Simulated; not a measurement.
HgBr (I4/mmm, No. 139), treated with PBEsol (plane waves, PAW).

Run with plane-wave cutoff 500 eV, 12×12×12 k mesh, gaussian smearing 0.02 eV, scalar-relativistic PAW data made under PBE.

Computed at the level's own relaxed cell.

Problem. Give the computed volume per atom, lattice parameter a, lattice parameter c and band gap.

Solution. 
- volume per atom = 29.70 Å³/atom
- lattice parameter a = 4.611 Å
- lattice parameter c = 11.174 Å
- band gap = 1.85 eV (on the SCF k mesh)

Spin–orbit coupling is not included; with these elements it can move the gap by several tenths of an eV or more.

Static lattice: no zero-point or thermal effects.
